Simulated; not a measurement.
Consider TiSi₂ (space group Fddd, No. 70; a = 4.8062 Å, b = 8.2647 Å, c = 8.5654 Å). Axes: x, y, z lie along a, b, c of the conventional cell.

Computed with an electronic-structure code, PBE, PAW, cutoff 420 eV, without spin-orbit coupling.

For the base:

| Quantity | Result |
|---|---|
| Shortest interatomic distance | 2.535 Å |
| Pressure | 0.0 GPa |

It is then changed as follows: tensor shear ε_xy = −1.95 % (engineering shear γ = -0.0390), atoms relaxed at fixed cell.

Question: Predict the new shortest interatomic distance.

Answer: The shortest interatomic distance falls by 0.0071 Å (2.535 Å → 2.527 Å).

Question: Estimate the effect on the largest internal atomic displacement.

Answer: The largest internal atomic displacement amounts to 0.016 Å.

Question: What happens to the pressure?

Answer: The pressure (mean of the normal stresses, compression positive) goes from zero to 0.2 GPa.

The cells carry an imposed strain or load. Stability against distortions was not tested. All final runs are without spin polarisation.
